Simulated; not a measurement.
Cost and result by functional for the surface energy of the (10-11) surface of hexagonal (lonsdaleite) Ge in its 1x1 cell, outermost plane spacing 1.43 Å in the ideal cut (in the relaxation 2 Ge–Ge bonds formed), in the program (plane waves, PAW). Single points on the PBE structure, on one kind of machine; costs are rough ratios of the slab run's core time (references not counted) to the cheapest single point. r2SCAN's cost holds its higher cutoff (500 against 420 eV). Differences are taken against r2SCAN for comparison alone: no measured value is at hand, so the table doesn't rank accuracy.

Model: 14-atom slab, 10.8 Å thick at the start, 7x4x1 mesh, Fermi-Dirac 0.025 eV, dipole correction, all atoms relaxed; held to the part of the start's symmetry that mesh and held atoms allow; no spin (no spin-polarised run to compare, though such a face may carry moments), no spin-orbit, no U. The slab shows no gap on its mesh. These notes are the PBE run's.

```
functional                     relative cost  surface energy (J/m²)  less r2SCAN (J/m²)
-----------------------------  -------------  ---------------------  ------------------
LDA                                        1                   1.14               -0.04
PBEsol                                     1                   1.06               -0.12
RPBE                                       1                   0.86               -0.32
r2SCAN                                     2                   1.19                0.00
PBE (the relaxed run's value)              –                   0.96               -0.23
```

The values span 0.32 J/m², while the single points' costs differ by a factor of roughly 2. Differences are of unrounded values.

The program is a quantum-chemistry and plane-wave code.
